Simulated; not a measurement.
TeO₂ (Pbca, No. 61; start mp-2125; structure not from a measured cell), treated with HSE06 (plane waves, PAW).

Run with plane-wave cutoff 500 eV, 4×4×2 k mesh (along the axes of the cell as run), gaussian smearing 0.02 eV, scalar-relativistic PAW data made under PBE.

Cell (relaxed with r²SCAN):

```xyz
24
Lattice="5.5020 0.0000 0.0000 0.0000 5.6154 0.0000 0.0000 0.0000 12.3707" Properties=species:S:1:pos:R:3 pbc="T T T"
Te     2.8958     0.6749     4.7551
Te     2.6062     4.9405     7.6156
Te     5.3572     4.9405    10.9404
Te     0.1448     0.6749     1.4302
Te     0.1448     2.1328     7.6156
Te     5.3572     3.4826     4.7551
Te     2.6062     3.4826     1.4302
Te     2.8958     2.1328    10.9404
O      3.9549     2.3269     4.1575
O      1.5471     3.2885     8.2131
O      4.2981     3.2885    10.3429
O      1.2039     2.3269     2.0278
O      1.2039     0.4808     8.2131
O      4.2981     5.1346     4.1575
O      1.5471     5.1346     2.0278
O      3.9549     0.4808    10.3429
O      2.0027     3.7586    12.0193
O      3.4993     1.8569     0.3514
O      0.7483     1.8569     5.8339
O      4.7537     3.7586     6.5368
O      4.7537     4.6646     0.3514
O      0.7483     0.9509    12.0193
O      3.4993     0.9509     6.5368
O      2.0027     4.6646     5.8339
```

**Question.** What does this level give for the band gap?

**Answer.** 
- band gap = 3.42 eV (on the SCF k mesh)

Note: cell and atoms aren't relaxed at this level (largest force component 0.37 eV/Å, pressure -1.5 GPa).

Spin–orbit coupling is not included.

A start named mp-… is a Materials Project structure, which need not be a measured phase.
